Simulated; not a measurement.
Consider HgSe in the zinc blende structure (space group F-43m, No. 216).

```
HgSe
1.0
    0.00000     3.09174     3.09174
    3.09174     0.00000     3.09174
    3.09174     3.09174     0.00000
Se Hg
1 1
Direct
  0.25000   0.25000   0.25000
  0.00000   0.00000   0.00000
```

Cartesian axes are those of the cell as printed.

Level of theory: r2SCAN (PAW; 500 eV plane waves; no spin-orbit coupling).

Base values:

Shortest interatomic distance: 2.678 Å
Pressure: 0.0 GPa

One thing is altered: biaxial strain −2.08 %, plane normal [001], relaxed out of plane (Cartesian); in-plane vectors clamped, the third vector and the atoms free.

Predict the new energy relative to the base, shortest interatomic distance and pressure.

The energy rises by 2.9 meV/atom; the shortest interatomic distance decreases by 0.009 Å, from 2.678 Å to 2.669 Å; the pressure (mean of the normal stresses, compression positive) goes from zero to 0.5 GPa.

The mesh was chosen for an insulator and is coarse for the gapless case. Stability against distortions was not tested. All final runs are without spin polarisation.
